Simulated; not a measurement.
# Formation energy of TiO2 (Pbcn) from the elements: levels of theory

This concerns the formation energy of TiO2 (Pbcn) from the elements. Reaction: Ti (hcp) + O2 (gas) → TiO2 (Pbcn). The sign is products less reactants. The value is per atom of the solid.

TiO2 (Pbcn), 12 atoms in the cell; spin state with PBE: run without spin. Conventional cell: a = 4.5792 Å, b = 5.5735 Å, c = 4.9234 Å, α = 90.00°, β = 90.00°, γ = 90.00°.

Setting: static, neutral cells (PAW) whose structures rest at the PBE level. The program runs with its default PAW set. Other levels take these structures, unless marked own geometry. The lattices are those relaxed with PBE, so at other levels the solids can be strained, which adds to the spread. LDA and PBEsol were run without a dispersion term. r2SCAN was run with D4, which is taken off where the name lacks it.

| Method | value (eV/atom) |
|---|---|
| LDA | ___ |
| PBEsol | -3.12 |
| r2SCAN+D4 | -3.38 |
| r2SCAN (own geometry) | -3.32 |

Fill in the missing entries.


- LDA, value (eV/atom): -3.40

The levels shown span 0.28 eV/atom, from LDA (-3.40) to PBEsol (-3.12).

Rough cost of one single point on TiO2 (Pbcn), against PBEsol's on the same shared machine and with each level's own mesh and cutoff: r2SCAN about 2 times.
